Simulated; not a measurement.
A set of cells, compared by their density of states at the Fermi level.

Cell A: TaRu (CsCl type, Pm-3m), 2 atoms in the cell; this is a structure built by hand that this text hasn't matched to a measured one; spin state with PBE: run without spin, k-point mesh 16×16×16 on the run's own vectors.
```xyz
2
Lattice="3.1746 0.0000 0.0000 0.0000 3.1746 0.0000 0.0000 0.0000 3.1746" Properties=species:S:1:pos:R:3 pbc="T T T"
Ru     0.0000     0.0000     0.0000
Ta     1.5873     1.5873     1.5873
```

Cell B: TaRu (P4/mmm), 2 atoms in the cell; this is a structure built by hand that this text hasn't matched to a measured one; spin state with PBE: run without spin, k-point mesh 18×18×12 on the run's own vectors.
```xyz
2
Lattice="3.0570 0.0000 0.0000 0.0000 3.0570 0.0000 0.0000 0.0000 3.4231" Properties=species:S:1:pos:R:3 pbc="T T T"
Ru     0.0000     0.0000     0.0000
Ta     1.5285     1.5285     1.7115
```

Plane-wave PAW calculations with the program, its PAW set soft_1, cutoff 500 eV. The structures are at rest with PBE; other levels are single points on them. Neutral cells; Fermi-Dirac smearing of at most 0.10 eV in the solids, energies taken to zero width. The lattices are those relaxed with PBE, so at other levels the solids can be strained. Spin-orbit coupling is left out. A dispersion term ran beside these levels; it doesn't touch the electrons. Both spins, broadened by a Gaussian of 0.2 eV on the run's mesh.

Problem. What does r2SCAN give for the density of states at the Fermi level of each cell (states/eV per atom)?

Solution. 
| system | r2SCAN |
|---|---|
| A | 1.4 |
| B | 0.91 |

With r2SCAN the value of A exceeds that of B by 0.49 states/eV per atom.
